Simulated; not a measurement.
Levels about the gap of amorphous gallium oxide (Ga$_{28}$O$_{42}$) (70 atoms in a cell of 925 Å³, 4.71 g/cm³; zone centre alone, so wide bands show as single levels with stretches between that a denser mesh fills), at the geometry that PBE relaxed, where it gives 0.0 GPa on a denser mesh. The participation number counts the atoms over which a state spreads; weights are charges in smoothed Voronoi cells. The levels come from a single point, so bond lengths are those of that geometry. Method of the levels: r2SCAN, scalar-relativistic without spin-orbit coupling. Sampling: the zone centre alone; Fermi-Dirac width 0.02 eV; no spin polarisation. At PBE the levels at the filled edge of the gap are localised (band-tail or defect states), and the nearest spread-out levels lie 2.1 eV apart at the zone centre.

The cell was made by melting and quenching with the CHGNet potential and then relaxed with DFT. O atoms were pushed apart under 1.9 Å during the dynamics, to hinder bonds among them. The hot cell started wider than the set density and was brought back towards it in steps. It is the lowest in DFT energy of 2 quenches. It is a model cell: composition and starting density were chosen by hand, and all elements were melted together. No dispersion term was used. Its density started from a set value of 4.70 and ended at 4.71 g/cm³. Cooling (nominally 350 K/ps over its main leg) ran many orders faster than in experiment, which tends to leave more defects and strain. One small periodic cell is one sample of the glass; other quenches scatter about these values. Volume and shape were free in the relaxation.

```csv
"E - E(highest filled), eV",filling,participation number,largest on,weight O,weight Ga
-0.58,filled,9.6,"O, 2 neighbours",0.94,0.06
-0.52,filled,6.8,"O, 2 neighbours",0.94,0.06
-0.50,filled,11.0,"O, 3 neighbours",0.94,0.06
-0.47,filled,9.4,"O, 2 neighbours",0.95,0.05
-0.37,filled,7.1,"O, 2 neighbours",0.94,0.06
-0.22,filled,5.9,"O, 3 neighbours",0.95,0.05
0.00,filled,3.1,"O, 3 neighbours",0.94,0.06
1.89,empty,65.7,"Ga, 4 neighbours",0.54,0.46
4.20,empty,31.9,"Ga, 4 neighbours",0.56,0.44
4.29,empty,28.4,"Ga, 4 neighbours",0.57,0.43
4.33,empty,43.2,"Ga, 4 neighbours",0.58,0.42
4.67,empty,45.4,"Ga, 4 neighbours",0.57,0.43
4.78,empty,44.5,"Ga, 4 neighbours",0.56,0.44
4.90,empty,37.8,"Ga, 4 neighbours",0.57,0.43
```

Most localised among these is the filled level at +0.00 eV, on a O atom, which has 3 neighbours (Ga 1.91 Å, Ga 1.93 Å, Ga 1.99 Å).
